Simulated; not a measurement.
Worked example: zone-centre phonon calculation of In₂CuTe₃Br (P1, 7 atoms in the cell).

Method: LDA (PW92), PAW files made with PBE (plane waves).

```yaml
crystal:
  lattice:
    - [6.31253, 0.00000, 0.00000]
    - [-0.07716, 6.33115, 0.00000]
    - [-2.99895, -3.19664, 6.31449]
  atoms:
    - { symbol: In, position: [0.98410, 0.99747, 0.01071] }
    - { symbol: In, position: [0.24818, 0.73345, 0.47879] }
    - { symbol: Cu, position: [0.52128, 0.52736, 0.01221] }
    - { symbol: Te, position: [0.41391, 0.90068, 0.25233] }
    - { symbol: Te, position: [0.82564, 0.37868, 0.25830] }
    - { symbol: Te, position: [0.62015, 0.57943, 0.72950] }
    - { symbol: Br, position: [0.13673, 0.13293, 0.75817] }
```

Reference input (self-consistent single point, DFT, LDA (PW92), plane waves, PAW files made with PBE): kpoints.mp_grid.grid = 3 3 3; hamiltonian.xc = lda; hamiltonian.pseudopotentials = {kind: paw} (the program's default PAW files); scf.occupations.method = gaussian; scf.occupations.width = 0.0015 Ry. This run's input differs from it in these lines:

Input:
```diff
@@ -20,7 +20,7 @@
 scf:
-  occupations: { method: gaussian, width: 0.0015 Ry }
-output:
-  forces: true
-  eigenvalues: true
-  stress: true
+  occupations: { method: fixed }
+phonons:
+  method: dfpt
+  dielectric: true
+  rigid_motions: translations
```

Output (repeated stretches shortened):

```
SCF iter   1: F=—  HF=-40648.663220 eV  |F-HF|=—  |Δ(HF+E_count)|=         —  Δρ=3.27e-2  dr2=6.14e0  ethr=3.10e-3  ⟨swp⟩=5.0  Hψ=2711  notcnv=0  defer=102
all-band conjugate gradients solve this SCF's bands
preconditioner: auto → Resta (q_TF=auto, 2.338 Å⁻¹)
SCF iter   2: F=—  HF=-40647.356041 eV  |F-HF|=—  |Δ(HF+E_count)|=    1.31e0  Δρ=1.57e-2  dr2=8.70e-1  ethr=3.10e-3  ⟨swp⟩=2.6  Hψ=1297  notcnv=0  defer=111
   [... lines left out ...]
SCF iter  11: F=—  HF=-40647.072620 eV  |F-HF|=—  |Δ(HF+E_count)|=   2.05e-8  Δρ=5.01e-6  dr2=4.15e-8  ethr=9.97e-11  ⟨swp⟩=2.0  Hψ=1504  notcnv=0  defer=111
SCF iter  12: F=—  HF=-40647.072620 eV  |F-HF|=—  |Δ(HF+E_count)|=   4.55e-9  Δρ=5.53e-7  dr2=1.25e-9  ethr=4.15e-11  ⟨swp⟩=2.0  Hψ=959  notcnv=0  defer=111
SCF iter  13: F=—  HF=-40647.072620 eV  |F-HF|=—  |Δ(HF+E_count)|=  4.22e-10  Δρ=3.78e-7  dr2=3.93e-10  ethr=1.25e-12  ⟨swp⟩=2.0  Hψ=1504  notcnv=0  defer=111
SCF iter  14: F=-40647.072620 eV  HF=-40647.072620 eV  |F-HF|=1.46e-11  |Δ(HF+E_count)|=  7.28e-12  Δρ=7.84e-8  dr2=2.34e-11  ethr=1.00e-12  ⟨swp⟩=16.9  Hψ=6277  notcnv=0
SCF 1 converged in 14 iterations: F = -40647.072620 eV  dr2 = 2.34e-11
DFPT response loops at q = (0, 0, 0) (fractional): preconditioner auto → Resta (q_TF=auto, 2.338 Å⁻¹)  ε∞=12.9 (no band partly filled) …
DFPT response loops at Γ: preconditioner auto → Resta (q_TF=auto, 2.338 Å⁻¹)  ε∞=12.9 (no band partly filled) …
── the response to a field inside a basis, on 10×10×10 k-points: an SCF that follows is theirs, and a resumed run solves both again ──
   [... lines left out ...]
Crystal: 7 atoms, lattice volume = 252.362 Å³
WARN: field response: inside a basis, on 6×6×6 points, memory doesn't hold the 10×10×10 that were asked …
WARN: field response: ε∞ stands inside a basis, on 6×6×6 points …
Free energy (F): -40647.072620 eV
Fermi energy:    5.175782 eV
   [... lines left out ...]
        -25.25      1             0.6844
         54.83      1             0.0992
         58.77      1             1.0815
   [... 15 lines left out ...]
  optical modes at Γ + LO–TO along q̂ = [0.0000, 0.0000, 1.0000]:
      ω (cm⁻¹)  modes    IR ((D/Å)²/amu)
        -28.93      1             0.8110
         54.85      1             0.1129
         60.30      1             0.0881
   [... 15 lines left out ...]
```

The run took 20 SCF iterations in all: 14 for the ground state on the 3×3×3 mesh, the rest for a second SCF on the denser mesh of the field response.

Summary of the result:
```
Property                                                                                                                                                                     Result
----------------------------------------------------------------------------------------  -----------------------------------------------------------------------------------------
Free energy E − TS (on the zero of these files)                                                                                                                      -40647.0726 eV
Top of the valence band (on the code's own zero)                                                                                                                            5.18 eV
Gap on the k-point mesh                                                                                                                                                     0.36 eV
Zone-centre frequencies (cm⁻¹; negative means imaginary)                                  -30, 0, 0, 0, 55, 59, 61, 63, 68, 77, 79, 82, 105, 110, 115, 118, 130, 137, 139, 148, 154
ε∞ on the 6×6×6 k-mesh, which may be far from converged in small-gap cells (xx, yy, zz)                                                                           12.1, 12.1, 11.7
Born charges on that mesh (mean of the diagonal, e)                                                               In 2.74, In 2.74, Cu 1.01, Te -1.62, Te -1.48, Te -1.34, Br -2.05
```

The starting cell comes from a database of computed structures (which also holds hypothetical and non-ambient phases and stackings), without a prior relaxation at this level. Its lattice was rescaled by a random factor within 2.5 % of one. Forces of up to 0.51 eV/Å remain on the atoms, so the frequencies aren't those of an equilibrium structure, and the imaginary one doesn't show that the relaxed crystal is unstable. The Born charges, like ε∞, may be far from converged with the k-mesh. Spin-orbit coupling is off. The frequencies listed for the zone centre hold no LO-TO term.

Cost on one core of a shared machine: roughly 20 min.
